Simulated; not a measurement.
Start of a relaxation of germanene on germanene on germanene on germanene on germanene on germanene (facing atoms over hollows or bridges; germanene a predicted or substrate-bound sheet, here free):

```xyz
12
Lattice="4.0208 0.0000 0.0000 -2.0104 3.4821 0.0000 0.0000 0.0000 38.8300" Properties=species:S:1:pos:R:3 pbc="T T T"
Ge     0.0000     2.3214     9.0000
Ge     2.0104     1.1607     9.6800
Ge     0.0000     0.0000    13.0300
Ge     0.0000     2.3214    13.7100
Ge     2.0104     1.1607    17.0600
Ge     4.0208     0.0000    17.7400
Ge     0.0000     2.3214    21.0900
Ge     2.0104     1.1607    21.7700
Ge     2.0104     3.4821    25.1200
Ge     0.0000     2.3214    25.8000
Ge     2.0104     1.1607    29.1500
Ge     2.0104     3.4821    29.8300
```

The numbers are results of PBE+D3(BJ) (plane waves to 420 eV, PAW), not measurements. Spin–orbit coupling is left out. Its k-point mesh 12×12×1, Fermi–Dirac width 0.05 eV. A dipole correction is on.

Held fixed: the whole cell; free forces relaxed under 0.012 eV/Å.

Problem. What does it relax into, and how much energy is released?

Solution. The energy falls by 1.677 eV, and the end has space group P-3m1, which the start had and the run cannot lower; the largest move of an atom within the cell is 2.439 Å (Ge11).

```xyz
12
Lattice="4.0208 0.0000 0.0000 -2.0104 3.4821 0.0000 0.0000 0.0000 38.8300" Properties=species:S:1:pos:R:3 pbc="T T T"
Ge     0.0000     2.3214    11.3140
Ge     2.0104     1.1607    12.1192
Ge     0.0000     0.0000    14.4036
Ge     0.0000     2.3214    15.6848
Ge     2.0104     1.1607    17.1438
Ge     4.0208     0.0000    18.8063
Ge     0.0000     2.3214    20.0238
Ge     2.0104     1.1607    21.6863
Ge     2.0104     3.4821    23.1453
Ge     0.0000     2.3214    24.4264
Ge     2.0104     1.1607    26.7107
Ge     2.0104     3.4821    27.5159
```
